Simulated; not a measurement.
Consider a 16-atom cell of Ga(As,Sb) started in the zinc blende structure, site fractions As 0.625, Sb 0.375, short-range order -0.24 among the nearest mixed sites of the first mixed sublattice (0 is random, a negative value favours unlike neighbours), space group C2 at the end. Its start:

```xyz
16
Lattice="-0.0012 5.9276 5.9272 5.9275 -0.0012 5.9271 5.9282 5.9282 -0.0019" Properties=species:S:1:pos:R:3 pbc="T T T"
Ga     0.0054     0.0052     0.1146
Ga     3.0137     2.8984     0.0368
Ga     2.9496    -0.0208     2.8472
Ga     5.9286     2.9644     2.8403
Ga    -0.0516     2.9202     2.9234
Ga     3.0286     5.9838     2.9131
Ga     2.9546     2.9488     6.0317
Ga     5.8540     5.9740     5.9695
As     1.4832     1.5141     1.4949
As     4.4301     4.4471     1.4714
Sb     4.4449     1.4727     4.4313
Sb     7.4027     4.4454     4.4731
Sb     1.4957     4.4591     4.4279
As     4.4570     7.4259     4.4412
As     4.4662     4.4369     7.4079
As     7.4046     7.3743     7.4005
```

The mixing enthalpy is taken against the end members in the zinc blende type, relaxed in the same cell and mesh.

Methods: PBE (plane waves to 420 eV, PAW); PBE with spin-orbit coupling (plane waves to 420 eV, PAW). Geometries and values that name no level are of the first. Values not marked SOC have no spin–orbit coupling. Its k-point mesh 4×4×4, Fermi–Dirac width 0.01 eV.

```tsv
end member	weight	volume per atom (Å³)	PBE gap (eV)
GaAs	0.625	23.70	0.16
GaSb	0.375	30.08	0.00
```

Problem. Predict the alloy's volume, bond lengths, mixing enthalpy and gap.

Solution. 
* **volume per atom**: 26.04 Å³
* **As–Ga bonds (within 1.22 times the sum of covalent radii)**: 2.527 Å on average, from 2.505 to 2.545 (20)
* **Ga–Sb bonds (within 1.22 times the sum of covalent radii)**: 2.637 Å on average, from 2.626 to 2.651 (12)
* **mixing enthalpy per site of the mixed sublattice**: 61 meV
* **departure of the mean lattice parameter from Vegard's line**: under 0.15 %, inside the noise of the relaxations
* **PBE gap over the mesh and listed points off it**: closed or nearly so
* **PBE+SOC gap over the mesh and listed points off it**: closed or nearly so
